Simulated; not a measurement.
Consider C in the diamond structure (space group Fd-3m, No. 227).

```xyz
2
Lattice="0.0000 1.7858 1.7858 1.7858 0.0000 1.7858 1.7858 1.7858 0.0000" Properties=species:S:1:pos:R:3 pbc="T T T"
C      1.7858     1.7858     1.7858
C      2.6787     2.6787     2.6787
```

Cartesian axes are those of the cell as printed.

Levels (PAW, earlier PAW set): PBE (420 eV, no spin-orbit coupling); r2SCAN (500 eV, scalar-relativistic without spin-orbit coupling).

Its gap is 4.13 eV with PBE and 4.34 eV with r2SCAN.

Perturbation: biaxial strain +1.00 %, plane normal [001], relaxed out of plane (Cartesian); in-plane vectors clamped, the third vector and the atoms free.

With PBE the gap becomes 3.78 eV.

Question: If the r2SCAN correction stayed the same, what would the r2SCAN gap be, and what does the r2SCAN run give?

Answer: A rigid correction of +0.21 eV gives 3.99 eV. The r2SCAN run gives 3.97 eV, so the two effects roughly add.

Single points use the geometry relaxed with PBE. Whether these cells are dynamically stable was not tested.
